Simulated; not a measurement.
**By hand: energy of one form of TaNO over another**

This concerns the energy of one form of TaNO over another. The value is E(A) − E(B), in meV per atom.

A: TaNO (P2₁), 12 atoms in the cell; this is a structure built by hand that this text hasn't matched to a measured one.
```yaml
crystal:
  lattice:
    - [4.91254, 0.00000, 0.04447]
    - [0.00000, 5.00579, 0.00000]
    - [0.04637, 0.00000, 5.17834]
  atoms:
    - { symbol: Ta, position: [0.27834, 0.25444, 0.04866] }
    - { symbol: Ta, position: [0.72166, 0.75444, 0.95134] }
    - { symbol: Ta, position: [0.26027, 0.74526, 0.46977] }
    - { symbol: Ta, position: [0.73973, 0.24526, 0.53023] }
    - { symbol: N, position: [0.07389, 0.37889, 0.36574] }
    - { symbol: N, position: [0.92611, 0.87889, 0.63426] }
    - { symbol: O, position: [0.07065, 0.86299, 0.12589] }
    - { symbol: O, position: [0.92935, 0.36299, 0.87411] }
    - { symbol: N, position: [0.46132, 0.49286, 0.73681] }
    - { symbol: N, position: [0.53868, 0.99286, 0.26319] }
    - { symbol: O, position: [0.44345, 0.99156, 0.77009] }
    - { symbol: O, position: [0.55655, 0.49156, 0.22991] }
```

B: TaNO (P2₁/c), 12 atoms in the cell.
```yaml
crystal:
  lattice:
    - [5.00317, 0.00000, -0.00698]
    - [0.00000, 5.06089, 0.00000]
    - [-0.87404, 0.00000, 5.14659]
  atoms:
    - { symbol: Ta, position: [0.29355, 0.45418, 0.71606] }
    - { symbol: Ta, position: [0.70645, 0.54582, 0.28394] }
    - { symbol: Ta, position: [0.70645, 0.95418, 0.78394] }
    - { symbol: Ta, position: [0.29355, 0.04582, 0.21606] }
    - { symbol: N, position: [0.44376, 0.74404, 0.97898] }
    - { symbol: N, position: [0.55624, 0.25596, 0.02102] }
    - { symbol: N, position: [0.55624, 0.24404, 0.52102] }
    - { symbol: N, position: [0.44376, 0.75596, 0.47898] }
    - { symbol: O, position: [0.06212, 0.32506, 0.34756] }
    - { symbol: O, position: [0.93788, 0.67494, 0.65244] }
    - { symbol: O, position: [0.93788, 0.82506, 0.15244] }
    - { symbol: O, position: [0.06212, 0.17494, 0.84756] }
```

Method: PAW, neutral cells at 0 K with nuclei at rest, on structures from PBE. The program runs with its PAW set soft_1. Other levels take these structures. The lattices are those relaxed with PBE, so at other levels the solids can be strained. A dispersion term (D3(BJ), or D4 for r2SCAN) was computed beside these levels and is taken off wherever the name lacks it. Space groups of crystals are read within 0.01 Å. The runs are scalar-relativistic, without spin-orbit coupling. No phonons were computed, so the higher form may be unstable once its symmetry is let go.

Total energies of the cells in eV, at zero smearing width. They compare only within one column; the weights balance every element.

| cell | atoms | weight | r2SCAN |
|---|---|---|---|
| A: TaNO (P2₁) | 12 | +1 | -43608.23920 |
| B: TaNO (P2₁/c) | 12 | −1 | -43610.10320 |

r2SCAN: (-43608.23920) − (-43610.10320) = 1.864 eV; dividing by 12 atoms gives 155 meV/atom.

What follows from the r2SCAN value: Against the thermal energy at 300 K, k_BT = 25.9 meV, the difference of 155.3 meV per atom is 6.0 k_BT. To turn the order at 1000 K, where k_BT = 86.2 meV, the higher one would need 1.8 k_B per atom more entropy.
